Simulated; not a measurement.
Start of a relaxation of HfS2 on PtSe2 (PtSe2 octahedral (1T); HfS2 octahedral (1T); facing atoms over hollows or bridges; layers strained to one cell):

```
CELL_PARAMETERS angstrom
      3.70673     0.00000     0.00000
     -1.85337     3.21013     0.00000
      0.00000     0.00000    26.62000
ATOMIC_POSITIONS crystal
  Se 0.66667 0.33333 0.33809
  Pt 0.00000 0.00000 0.38730
  Se 0.33333 0.66667 0.43651
  S  0.00000 0.00000 0.55297
  Hf 0.33333 0.66667 0.60744
  S  0.66667 0.33333 0.66191
```

All values below come from PBE (plane waves to 420 eV, PAW). Scalar-relativistic, without spin–orbit coupling. Its k-point mesh 9×9×1, Fermi–Dirac width 0.01 eV. A dipole correction is on.

Without a dispersion term the force test is met over a range of spacings. Held fixed: the whole cell; free forces relaxed under 0.012 eV/Å.

What does it relax into, and how much energy is released?

The energy falls by 0.051 eV, and the end has space group P3m1, which the start had and the run cannot lower; the largest move of an atom within the cell is 0.512 Å (S4).

```
CELL_PARAMETERS angstrom
      3.70673     0.00000     0.00000
     -1.85337     3.21013     0.00000
      0.00000     0.00000    26.62000
ATOMIC_POSITIONS crystal
  Se 0.66667 0.33333 0.31914
  Pt 0.00000 0.00000 0.36915
  Se 0.33333 0.66667 0.41915
  S  0.00000 0.00000 0.57220
  Hf 0.33333 0.66667 0.62560
  S  0.66667 0.33333 0.67898
```
